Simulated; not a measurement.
# Short convergence ladders for NaNiO₂ (Cm, 4 atoms in the cell)

```
NaNiO2
1.0
    2.64937    -1.40567     0.00000
    2.64937     1.40567     0.00000
   -1.94969     0.00000     5.14410
Na Ni O
1 1 2
Direct
  0.50358   0.50358   0.50972
  0.00000   0.00000   0.00000
  0.28529   0.28529   0.80283
  0.71471   0.71471   0.19717
```
Moments meant for the start (each program seeds them in its own way; μB, in the order of the atoms Na Ni O O): 0.0 2.0 0.0 0.0.

Base method: LDA (PW92), default PAW files made with PBE (plane waves).

Base settings: basis.ecutwfc = 30.9 Ry; kpoints.mp_grid.grid = 10 10 5; hamiltonian.xc = lda; hamiltonian.pseudopotentials = {kind: paw} (the program's default PAW files); magnetization.spin_polarized = true; scf.occupations.method = fermi_dirac; scf.occupations.width = 0.0015 Ry.

The count of work is k-points × plane waves × bands × iterations; it is no time. Core times come from one kind of shared machine, to one figure; runs under 30 s give none.

**The k-point mesh**

The second cell is the first with its lattice scaled by 0.98.

Only quantities that move along the ladder and can be compared are tabulated.

| kpoints.mp_grid.grid | free energy less the last step's (meV/atom) | energy of the compressed cell less the first (meV/atom) | pressure (GPa) | largest difference of a force vector from the last step's (eV/Å) | net moment (μB/atom) | count of work / last |
|---|---|---|---|---|---|---|
| 2 2 1 | -1.42 | -2.66 | -5.98 | 0.819 | 0.250 | 0.0047 |
| 3 3 1 | -2.22 | 1.24 | -4.80 | 0.044 | 0.250 | 0.0063 |
| 3 3 2 | -11.52 | 1.03 | -4.91 | 0.155 | 0.211 | 0.015 |
| 9 9 4 | 0.09 | 1.74 | -4.76 | 0.008 | 0.250 | 0.17 |
| 10 10 5 | 0.12 | 1.74 | -4.76 | 0.009 | 0.250 | 0.22 |
| 16 16 8 | 0.00 | 1.78 | -4.75 | 0.000 | 0.249 | 1.0 |

Coarsest kpoints.mp_grid.grid that holds the forces within 0.02 eV/Å of the last step, with all finer ones: 9 9 4, at 0.17 of the last step's count of work; the step before is off by 0.16 eV/Å.

Coarsest kpoints.mp_grid.grid that holds the free energy within 1 meV/atom of the last step, with all finer ones: 9 9 4, at 0.17 of the last step's count of work; the step before is off by 12 meV/atom.

Coarsest kpoints.mp_grid.grid that holds the energy of the compressed cell less the first within 0.2 meV/atom of the last step, with all finer ones: 9 9 4, at 0.17 of the last step's count of work; the step before is off by 0.76 meV/atom.

The energy difference between the two cells stays within 1 meV/atom of the last step's from 3 3 1 on, the total only from 9 9 4 on: much of the error is common to both cells and cancels.

**The k-point mesh at a smearing width of 0.02 eV**

Only quantities that move along the ladder and can be compared are tabulated.

```tsv
kpoints.mp_grid.grid	free energy less the last step's (meV/atom)	largest difference of a force vector from the last step's (eV/Å)	count of work / last
5 5 3	0.27	0.039	0.018
7 7 4	-0.51	0.002	0.045
15 15 7	0.00	0.001	0.36
21 21 10	0.00	0.000	1.0
```

Coarsest kpoints.mp_grid.grid that holds the forces within 0.01 eV/Å of the last step, with all finer ones: 7 7 4, at 0.045 of the last step's count of work; the step before is off by 0.039 eV/Å.

**The k-point mesh at a smearing width of 0.3 eV**

In this ladder: scf.occupations.width = 0.022 Ry.

Only quantities that move along the ladder and can be compared are tabulated.

At this width the smearing has changed the magnetic state: the net moment ends at 0.00 against 0.25 μB/atom in the base run.

```csv
kpoints.mp_grid.grid,largest difference of a force vector from the last step's (eV/Å),count of work / last,core time / last (rough)
5 5 3,0.015,0.021,–
7 7 4,0.002,0.054,–
10 10 5,0.000,0.13,0.2
15 15 7,0.000,0.39,0.6
21 21 10,0.000,1.0,1
```

Coarsest kpoints.mp_grid.grid that holds the forces within 0.005 eV/Å of the last step, with all finer ones: 7 7 4, at 0.054 of the last step's count of work; the step before is off by 0.015 eV/Å.

On the base run: the starting cell comes from a database of computed structures (which also holds hypothetical and non-ambient phases and stackings), without a prior relaxation at this level. Its lattice was rescaled by up to half a per cent. One atom was moved a little off its site on purpose. With one magnetic atom in the cell only a parallel order is possible. In the base run, with a pressure of about -5 GPa the cell is away from its equilibrium volume at this level. The program's pressure includes its estimate of the finite-basis (Pulay) stress.

Keys are those of the program.
